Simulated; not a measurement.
Effect of x(Si) = 0.625, 12 atoms, Pm on TiS2

Base system: TiS₂ in the CdI2 type structure (space group P-3m1, No. 164; a = 3.298 Å, c = 5.340 Å; layered, stacked along the Cartesian z axis).

The other end (x = 1) is TiSi2 (space group P-3m1, No. 164; a hypothetical phase, not in the database extracts checked; no longer layered after relaxing): 13.75 Å³/atom, gap zero; this end may not be an ambient phase.

One thing is altered: a fraction x = 0.625 of the S sites is given to Si, ordered in a cell of 12 atoms (starting symmetry Pm) and fully relaxed.

The values are results of DFT with PBEsol-D3(BJ), PAW potentials and a 420 eV plane-wave cutoff, no SOC, not measurements. k-mesh 6×15×6 (Γ-centred); smearing 0.05 eV (Fermi–Dirac), for the changed cell.

```json
[
 {"quantity": "band gap", "base": "zero", "changed": "zero", "shift": "–"},
 {"quantity": "mixing energy (to 0.01 eV only: unlike meshes or grids) (against an end that may be hypothetical)", "base": "–", "changed": "+0.08 eV/atom", "shift": "–"},
 {"quantity": "deviation of the volume from the linear (Vegard-type) interpolation", "base": "–", "changed": "+0.3 %", "shift": "–"}
]
```

Each cell is one ordered arrangement of few atoms, which overstates ordering effects compared with a random alloy. Whether these cells are dynamically stable was not tested. The final runs are not spin-polarised. TiSi2 collapsed on relaxing into a close-packed structure with twelve near neighbours around each atom and Si–Si bonds of 2.60 Å across the former gap between layers, so the mixing energy and the volume line join ends of unlike structure. Ti4Si5S3 has a high density of states at the Fermi level and may be magnetic at this level. The D3 term's C6 switches between coordination references near this geometry, which can add small steps to energies. A zero or small gap of TiS2 can be the functional's error rather than a property of the material.
